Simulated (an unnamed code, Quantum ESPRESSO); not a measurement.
**LaS (Fm-3m, 2 atoms in the cell) computed with different codes at matched settings**

Self-consistent single point.

```
CELL_PARAMETERS angstrom
      0.00000     2.94160     2.94160
      2.94160     0.00000     2.94160
      2.94160     2.94160     0.00000
ATOMIC_POSITIONS crystal
  La 0.00000 0.00000 0.00000
  S  0.50000 0.50000 0.50000
```

Shared settings, as the unnamed code writes them: kpoints.mp_grid.grid = 7 7 7; magnetization.spin_orbit = true; scf.occupations.method = fermi_dirac; scf.occupations.width = 0.0073 Ry. Potentials and cutoffs stand in the table.

```csv
code,model,pressure (GPa),cutoff
Quantum ESPRESSO,"PBEsol, spin-orbit coupling, PseudoDojo fully relativistic norm-conserving (PBESOL) pseudopotentials",-3.19,110 Ry
unnamed code,"PBEsol with spin-orbit coupling, PAW files made with PBE",-3.15,default
```

The unnamed code's pressure is given at a fixed set of plane waves, as the other plane-wave codes print theirs; with its correction for the finite basis it is also -3.15 GPa to this rounding.

The starting cell comes from a database of computed structures (which also holds hypothetical and non-ambient phases and stackings), without a prior relaxation at this level.

Left out of this page: Elk, FLEUR and SIESTA (not drawn, or without a comparable value).

Keys are those of the unnamed code.
